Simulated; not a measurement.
TaN (model structure, from the WC type, P-6m2, No. 187): properties by level of theory

| level (code) | lattice parameter a (Å) | lattice parameter c (Å) |
|---|---|---|
| PBE | 2.950 | 2.898 |
| PBEsol | 2.924 | 2.871 |
| PBE-D3(BJ) | 2.929 | 2.881 |
| r²SCAN | 2.936 | 2.885 |

The program's density-functional and Hartree–Fock values are scalar-relativistic unless marked +SOC, with PAW data made under PBE.

The computed numbers hold no vibrational or temperature effects.

A model structure was made by putting elements into a prototype or built by hand; it is no filed structure, need not be a known phase, and can be a saddle point held by its symmetry.

The program is an electronic-structure code.
